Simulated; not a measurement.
System: MnF3 (C2/c, No. 15; start mp-556560). Method: r²SCAN+rVV10 (plane waves, PAW).

Numerical settings: plane-wave cutoff 500 eV, 10×10×10 k mesh, Fermi–Dirac smearing 0.05 eV, spin-polarised start, scalar-relativistic PAW data made under PBE.

Cell (relaxed at this level):

```cif
data_F12Mn4
_chemical_formula_sum 'Mn4 F12'
_space_group_name_H-M_alt 'C2/c'
_space_group_IT_number 15
_space_group_name_Hall '-C 2yc'
_cell_length_a 8.60749
_cell_length_b 5.11828
_cell_length_c 5.29140
_cell_angle_alpha 90.000
_cell_angle_beta 122.399
_cell_angle_gamma 90.000
loop_
_atom_site_label
_atom_site_type_symbol
_atom_site_symmetry_multiplicity
_atom_site_Wyckoff_symbol
_atom_site_fract_x
_atom_site_fract_y
_atom_site_fract_z
_atom_site_occupancy
Mn1 Mn 4 d 0.25000 0.25000 0.50000 1
F1 F 4 e 0.00000 0.36144 0.25000 1
F2 F 8 f 0.19232 0.06605 0.73893 1
```
(The calculation used a cell of 8 atoms; values per cell refer to that cell.)

Task: Give the computed magnetic moment (largest site, within a sphere).

Result: 
- magnetic moment (largest site, within a sphere) = 3.30 μB

Note: the magnetic order was assumed to be ferromagnetic, not searched for or taken from measurement (real MnF3 orders antiferromagnetically at low temperature); the relaxation could not lower the start's symmetry, so the cell can be a saddle point above a distorted one.

Moments are spin moments.

Static lattice: no zero-point or thermal effects.

It cost about 100 core-minutes (a rough figure) of CPU time.

A start named mp-… is a Materials Project structure, which can be a computed phase never made.

The program is a quantum-chemistry and plane-wave code.
